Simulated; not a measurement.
Band offset of GaAs/AlAs (10-10) on GaAs by the potential line-up, from a (10-10) superlattice of 4 layers of GaAs and 4 of AlAs (both in the wurtzite type), in-plane lattice that of GaAs; the cell holds Ga8As16Al8 (GaAs and AlAs held in this type, which need not be the stable form). Offsets are the edge of AlAs less that of GaAs.

Levels used, each named beside its values: PBE (plane waves to 420 eV, PAW); HSE06 (plane waves to 420 eV, PAW). Geometries and values that name no level are of the first. Scalar-relativistic, without spin–orbit coupling; PBE gaps are too small against experiment. Its k-point mesh 8×5×1, Fermi–Dirac width 0.01 eV. HSE06 ran on meshes of its own (5×3×3); its edges and gaps are taken over the mesh and over extra points off it, mostly where PBE has its edges.

```tsv
quantity (eV)	GaAs	AlAs
valence edge over the bulk's mean potential (HSE06)	1.297	0.716
conduction edge over the same (HSE06)	2.305	3.033
```

In the superlattice the mean electrostatic potential energy in AlAs lies +0.123 eV against that in GaAs (PBE).

Q: Work out the offsets and the type of alignment.

A: Valence: 0.716 − (1.297) + (+0.123) = -0.46 eV. Conduction: 3.033 − (2.305) + (+0.123) = +0.85 eV. The junction is type I (straddling).
